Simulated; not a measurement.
```xyz
24
Lattice="4.0561 0.0000 0.0000 0.0000 4.0561 0.0000 0.0000 0.0000 34.8596" Properties=species:S:1:pos:R:3 pbc="T T T"
Cd     0.0000     0.0000    -0.0701
Se     2.0280     2.0280     0.0139
Cd     2.0280     2.0280     2.9147
Se     0.0000     0.0000     2.8170
Cd     0.0000     0.0000     5.7168
Se     2.0280     2.0280     5.7416
Cd     2.0280     2.0280     8.6383
Se     0.0000     0.0000     8.6135
Cd     0.0000     0.0000    11.4404
Se     2.0280     2.0280    11.5381
Cd     2.0280     2.0280    14.4252
Se     0.0000     0.0000    14.3411
Y      0.0000     0.0000    17.2588
As     2.0280     2.0280    17.2967
Y      2.0280     2.0280    20.2157
As     0.0000     0.0000    20.2144
Y      0.0000     0.0000    23.1415
As     2.0280     2.0280    23.1447
Y      2.0280     2.0280    26.0732
As     0.0000     0.0000    26.0699
Y      0.0000     0.0000    28.9990
As     2.0280     2.0280    29.0002
Y      2.0280     2.0280    31.9559
As     0.0000     0.0000    31.9179
```

These are PBE (plane waves to 420 eV, PAW) values and carry that method's errors. Spin–orbit coupling is left out. Its k-point mesh 9×9×1, Fermi–Dirac width 0.05 eV.

**Question.** This cell holds two materials in layers. Name them, and give its gap.

**Answer.** A (001) superlattice of 6 layers of CdSe and 6 of YAs (both in the rock salt type), in-plane lattice that of CdSe; the cell holds Cd6Se6Y6As6 (CdSe and YAs held in this type, which need not be the stable form).
```
Quantity                                                                                                                                                                              Value
----------------------------------------------------------------------  -------------------------------------------------------------------------------------------------------------------
strain of bulk YAs held on this lattice, in plane and along the normal                                                                                                -1.53 %, then +0.41 %
PBE gap of the superlattice by band count                                                                                         none or nearly none, so that it is metallic at this level
band offsets                                                            not given, since the middle of a layer isn't like its bulk (the averaged potential bends, or planes rumple or pair)
```
